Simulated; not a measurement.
The reference is BaF$_{2}$ (space group P6_3/mmc, No. 194; a = 4.3577 Å, c = 5.9960 Å; a cell from a computed database, its experimental status unchecked).

The change: cell and atoms relaxed at a pressure of 5 GPa.

Levels (PAW): PBEsol (420 eV, scalar-relativistic without spin-orbit coupling); PBEsol+SOC (420 eV, with spin-orbit coupling).

The geometry is relaxed with PBEsol.

PBEsol valence-band top at Γ: 0.00, -0.35, -0.35 eV
PBEsol electron mass: 0.51 mₑ along c, 0.59 mₑ across (at K)
PBEsol band gap: 5.81 eV

With PBEsol+SOC at the same geometry, the valence-band top at Γ (three highest Kramers pairs, from the VBM) goes from 0.00, -0.35, -0.35 eV to 0.00, -0.27, -0.45 eV; the electron mass remains 0.51 mₑ along c, 0.59 mₑ across (at K); the band gap remains 5.81 eV.

Single points use the geometry relaxed with PBEsol. The spin-orbit shifts are approximate. Load acts through the strain it causes; cell and atoms are relaxed under it. Effective masses come from finite differences of ±0.01 Å⁻¹. No phonon test of stability was made. No other phases were tried under pressure.
